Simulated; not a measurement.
# BAs (model structure, started from the h-BN type, P6₃/mmc, No. 194, 4 atoms in the cell): properties by level of theory

| level (code) | lattice constant a (Å) | c axis length (Å) |
|---|---|---|
| PBE | ? | 10.275 |
| PBEsol | ? | ? |
| PBE-D3(BJ) | 3.368 | 7.839 |

Question: What belongs in the gaps?

Answer: 
- PBE, lattice constant a (Å): 3.384
- PBEsol, lattice constant a (Å): 3.362
- PBEsol, c axis length (Å): 8.724

The program's density-functional and Hartree–Fock values are scalar-relativistic unless marked +SOC, with PAW data made under PBE.

The computed numbers hold no vibrational or temperature effects.

A model structure was made by putting elements into a prototype or built by hand; it is no filed structure, need not be a known phase, and can be a saddle point held by its symmetry.
